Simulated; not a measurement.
**Cu3N under a change: uniaxial strain ε_zz = +1.80 %**

The parent structure is Cu3N (space group Pm-3m, No. 221; a = 3.827 Å). Axes: x, y, z lie along the cube axes.

Perturbation: uniaxial strain ε_zz = +1.80 %, all other strain components held at zero; the atoms relax in the strained cell.

Method: PBE (PAW, no SOC). Settings: 9×9×9 k-points, 0.05 eV Fermi–Dirac smearing.

```json
[
 {"quantity": "volume per atom", "base": "14.01 Å³", "changed": "14.26 Å³", "shift": "+0.25 Å³"},
 {"quantity": "space group", "base": "Pm-3m (No. 221)", "changed": "P4/mmm (No. 123)", "shift": "–"},
 {"quantity": "energy relative to the base (free energy F)", "base": "0 meV/atom", "changed": "+3.2 meV/atom", "shift": "+3.2 meV/atom"},
 {"quantity": "pressure (mean of the normal stresses, compression positive)", "base": "0.00 GPa", "changed": "-1.92 GPa", "shift": "-1.92 GPa"},
 {"quantity": "band gap", "base": "0.22 eV", "changed": "0.28 eV", "shift": "+0.052 eV"},
 {"quantity": "gap character", "base": "–", "changed": "indirect, A → R", "shift": "–"},
 {"quantity": "smallest direct gap", "base": "0.75 eV", "changed": "0.76 eV", "shift": "+0.01 eV"},
 {"quantity": "electron mass", "base": "–", "changed": "2.3 mₑ along x, 0.15 mₑ across (at R)", "shift": "–"},
 {"quantity": "valley order (the lowest conduction-band minima on the path, energy above the VBM, named in the base's zone)", "base": "M along ⟨110⟩ 0.22 eV; Γ 0.97 eV; X along ⟨100⟩ 1.52 eV", "changed": "M along [011] 0.28 eV; M along [110] 0.28 eV; Γ 0.92 eV; X along [010] 1.44 eV", "shift": "–"},
 {"quantity": "stress (xx, yy, zz, yz, xz, xy; compression positive)", "base": "–", "changed": "(-0.93, -0.93, -3.91, 0.00, 0.00, 0.00) GPa", "shift": "–"}
]
```

Masses are band curvatures over ±0.01 Å⁻¹ around the edge. No phonon test of stability was made. All final runs are without spin polarisation. A zero or small gap of Cu3N can be the functional's error rather than a property of the material. Labels are those of the standard path for the cell's own space group.
